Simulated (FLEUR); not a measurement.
A self-consistent single point of GaN (F-43m, 2 atoms in the cell) with FLEUR.

Method: FLEUR with PBE, all-electron FLAPW (FLEUR), scalar-relativistic valence with spin-orbit coupling in second variation.

```xyz
2
Lattice="0.0000 2.2600 2.2600 2.2600 0.0000 2.2600 2.2600 2.2600 0.0000" Properties=species:S:1:pos:R:3 pbc="T T T"
Ga     0.0000     0.0000     0.0000
N      1.1300     1.1300     1.1300
```

Reference input (self-consistent single point, DFT, PBE, all-electron FLAPW (FLEUR), scalar-relativistic valence): Kmax = 4.7 1/bohr; GmaxXC = 18.8 1/bohr; xcFunctional = pbe; jspins = 1; l_soc = F; mode = hist; fermiSmearingEnergy = 0.00036749 Htr; mesh (inpgen div1-3) = 13 13 13; inpgen gamma flag = false; Gmax = 18.8 1/bohr; numbands = 0; maxIterBroyd = 40. This run's input differs from it in these lines:

```diff
@@ -15,2 +15,3 @@
 &kpt div1=13 div2=13 div3=13 /
+&soc 0.0 0.0 /
 &end /
@@ -28,5 +29,5 @@
       <magnetism jspins="1"/>
-      <soc l_soc="F" theta="0.0" phi="0.0" spav="F"/>
+      <soc l_soc="T" theta="0.0" phi="0.0" spav="F"/>
       <expertModes spex="0" secvar="F"/>
-      <geometryOptimization l_f="T" forcealpha="1.0" forcemix="BFGS" epsdisp="0.00001" epsforce="0.00001"/>
+      <geometryOptimization l_f="F" forcealpha="1.0" forcemix="BFGS" epsdisp="0.00001" epsforce="0.00001"/>
       <ldaU l_linMix="F" mixParam="0.05" spinf="1.0"/>
```

The program printed (abridged):

```
 Iteration:     1   Distance:      25.97724493 me/bohr^3
 Iteration:     2   Distance:      22.41750140 me/bohr^3
 Iteration:     3   Distance:       9.19672389 me/bohr^3
 Iteration:     4   Distance:       5.10857976 me/bohr^3
 Iteration:     5   Distance:       3.59284594 me/bohr^3
   [... 6 lines left out ...]
 Iteration:    12   Distance:       0.00058300 me/bohr^3
 Iteration:    13   Distance:       0.00007421 me/bohr^3
 Iteration:    14   Distance:       0.00003494 me/bohr^3
 Iteration:    15   Distance:       0.00000793 me/bohr^3
 Run finished successfully
 Stop message:
   all done

[file out, last iteration]
             iter=     15
[...]
          total density-effective poten   -3.1767160180E+03
          total charge density-energy d   -8.2625897708E+01
 Updated energy parameters for spin:           1
[...]
 fermi energy and band-weighting factors:
   [... 5 lines left out ...]

[...]
FERMIE:
          first approx. to ef    (T=0)  :   0.269061 htr   (energy of the highest occ. eigenvalue)
          number of occ. states  (T=0)  :       9954
          first approx. to seigv (T=0)  :  -3.675406 htr
          sum of weights of occ. states :  18.000000
          sum of semicore charge        :   0.000000 e
FERHIS:  Fermi-Energy by histogram:
          bandgap                     :   0.057876 htr
   [... lines left out ...]
          charge neutrality (T=0)     :   0.000000    (zero if the highest occ. eigenvalue is "entirely" occupied)
 Direct bandgap for spin            1 :    5.7875612203017901E-002  Htr
 ---->    free energy=                     -1998.9043082800 htr
   [... lines left out ...]
 TOTAL FORCE FOR ATOM TYPE=  2  X=  2.135   Y=  2.135   Z=  2.135
                       FX_TOT= 0.000000 FY_TOT= 0.000000 FZ_TOT= 0.000000
No new postions, force convergence required= 0.00001; max force distance= 0.00000
---->    distance of charge densities for spin  1                 it=   15:     0.000008 me/bohr**3
GENERALIZED ANDERSON MIXING: alpha=   0.05000 History-length=14
     ******* it= 15  is completed********
```

The run converged in 15 iterations. 

The starting cell has typed, rounded lattice constants, without a prior relaxation at this level. Values depend on the basis (sphere radii, cutoffs, local orbitals), which need not be converged.

These are the values that this program gave, and no reference: the default basis lacks the next d shell.

Cost on one core of a shared machine: roughly 7 min.
